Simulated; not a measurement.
Si (Fd-3m), PBEsol with spin-orbit coupling, rigid bands: Condition of this run: hydrostatic pressure 5 GPa (the target of the relaxation). band gap 0.36 eV, N_c = 2.87e19 cm⁻³ and N_v = 2.12e19 cm⁻³ at 300 K, conductivity masses of 0.279 mₑ (electrons) and 0.352 mₑ (holes). Take k_BT = 0.02585 eV.

**Question.** Find the intrinsic carrier density and the intrinsic Fermi level.

**Answer.** n_i = √(N_c N_v) exp(−E_g/2k_BT) = 2.47e19 × exp(−6.96) = 2.3e16 cm⁻³. The level lies (k_BT/2) ln(N_v/N_c) = -4 meV from mid-gap (positive towards the conduction band). Each 0.1 eV added to the gap lowers n_i by a factor of 6.9.

**Question.** What thermal injection velocity √(2k_BT/πm) limits a ballistic channel?

**Answer.** 1.02e7 cm/s for electrons and 9.07e6 cm/s for holes, a ratio of √(m_h/m_e) = 1.12, for dilute carriers.

Rigid, parabolic bands with the computed gap, which PBEsol makes much too small in silicon, so that the real n_i is lower by orders of magnitude; masses take one relaxation time for all states.
